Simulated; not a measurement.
Consider Mg$_{2}$Ge in the anti-fluorite structure (space group Fm-3m, No. 225; a = 6.3672 Å).

Structures relaxed with r2SCAN/PAW, no spin-orbit coupling.

Base:

Simulated powder pattern, Co Kα, λ = 1.79026 Å (kinematic, ideal powder, no thermal factors, no anomalous dispersion; the 14 strongest lines at most, above 2 %, up to 2θ = 90°):

```json
[
 {"2θ (°)": "28.19", "I/Imax (%)": "93", "hkl": "(111)"},
 {"2θ (°)": "32.66", "I/Imax (%)": "4.6", "hkl": "(200)"},
 {"2θ (°)": "46.86", "I/Imax (%)": "100", "hkl": "(220)"},
 {"2θ (°)": "55.58", "I/Imax (%)": "43", "hkl": "(311)"},
 {"2θ (°)": "68.44", "I/Imax (%)": "16", "hkl": "(400)"},
 {"2θ (°)": "75.58", "I/Imax (%)": "18", "hkl": "(331)"},
 {"2θ (°)": "87.06", "I/Imax (%)": "35", "hkl": "(422)"}
]
```

One thing is altered: every lattice vector is shortened by 3.12 %, atoms relaxed at fixed cell.

Question: Predict the new powder pattern.

Answer: 
Simulated powder pattern, Co Kα, λ = 1.79026 Å (kinematic, ideal powder, no thermal factors, no anomalous dispersion; the 14 strongest lines at most, above 2 %, up to 2θ = 90°):

```json
[
 {"2θ (°)": "29.11", "I/Imax (%)": "94", "hkl": "(111)"},
 {"2θ (°)": "33.74", "I/Imax (%)": "4.7", "hkl": "(200)"},
 {"2θ (°)": "48.46", "I/Imax (%)": "100", "hkl": "(220)"},
 {"2θ (°)": "57.54", "I/Imax (%)": "43", "hkl": "(311)"},
 {"2θ (°)": "70.96", "I/Imax (%)": "16", "hkl": "(400)"},
 {"2θ (°)": "78.47", "I/Imax (%)": "18", "hkl": "(331)"}
]
```

The indices refer to the base's conventional cell; one index is shown for lines that coincide.

The cells carry an imposed strain or load. Stability against distortions was not tested.
